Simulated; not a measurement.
# A computed series for TaN: element substitutions

The parent structure is TaN (space group P6/mmm, No. 191; a = 5.202 Å, c = 2.906 Å).

Each row replaces one element on all its sites; the cell is relaxed within P6/mmm, which fixes the fractional positions of all atoms here.

Calculations: PBEsol, PAW, 420 eV (no SOC).

```json
[
 {"case": "base", "c/a ratio": "0.559", "shortest interatomic distance": "2.090 Å"},
 {"case": "N → O", "c/a ratio": "(withheld)", "shortest interatomic distance": "(withheld)"},
 {"case": "N → Sb", "c/a ratio": "0.728", "shortest interatomic distance": "2.795 Å"},
 {"case": "Ta → Lu", "c/a ratio": "0.579", "shortest interatomic distance": "2.258 Å"}
]
```

Question: What belongs in the blanks?

Answer: 
- N → O, c/a ratio: 0.681
- N → O, shortest interatomic distance: 2.169 Å

No phonon test of stability was made. As relaxed here, TaO, TaSb and LuN are hypothetical phases, not in the database extracts checked. No Hubbard U is applied, and correlation can decide whether such a compound is a metal. The final runs are not spin-polarised. An odd electron count without spin: TaO. TaO and TaSb changed their c/a ratio markedly on relaxing but kept the space group P6/mmm; lower-symmetry distortions were not tried. TaSb has a high density of states at the Fermi level and may be magnetic at this level. The parent is the idealised, higher-symmetry form of ε-TaN, the usual phase at room temperature and ambient pressure; in the refined structure, the nitrogen atoms sit well off these symmetric sites, so its Ta–N distances differ from those of the form computed here.
